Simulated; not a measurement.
**A computed series for LaN: response to strain**

The parent structure is LaN (space group P4/nmm, No. 129; a = 3.7076 Å, c = 5.2615 Å; a model cell, its experimental status unchecked; relaxed with 0.1 eV smearing). Axes: x, y, z lie along a, b, c of the conventional cell.

Strains are applied to the cell and any free atomic positions relax; under biaxial strain the out-of-plane vector relaxes too; under stress the whole cell relaxes.

The values are results of PBEsol, no spin-orbit coupling, not measurements.

Notes on the quantities. pressure: mean of the normal stresses, compression positive.

```json
[
 {"variant": "base", "volume per atom": "18.08 Å³", "pressure": "0.0 GPa"},
 {"variant": "biaxial strain +2.39 %, plane normal [001], relaxed out of plane", "volume per atom": "18.60 Å³", "pressure": "…"},
 {"variant": "biaxial strain +4.07 %, plane normal [001], relaxed out of plane", "volume per atom": "18.99 Å³", "pressure": "-5.0 GPa"},
 {"variant": "isotropic strain −1.24 %", "volume per atom": "17.42 Å³", "pressure": "…"},
 {"variant": "uniaxial stress, 5 GPa compression along z", "volume per atom": "17.88 Å³", "pressure": "1.7 GPa"}
]
```

What belongs in the blanks?


- biaxial strain +2.39 %, plane normal [001], relaxed out of plane, pressure: -3.2 GPa
- isotropic strain −1.24 %, pressure: 5.1 GPa

Beyond what the load breaks, stability against distortions was not tested. The base started in Pnma and relaxed to P4/nmm at this level. Both biaxially strained cells and the one under uniaxial stress relaxed on to the higher symmetry I4/mmm, while the isotropically strained cell stayed in P4/nmm. All final runs are without spin polarisation.
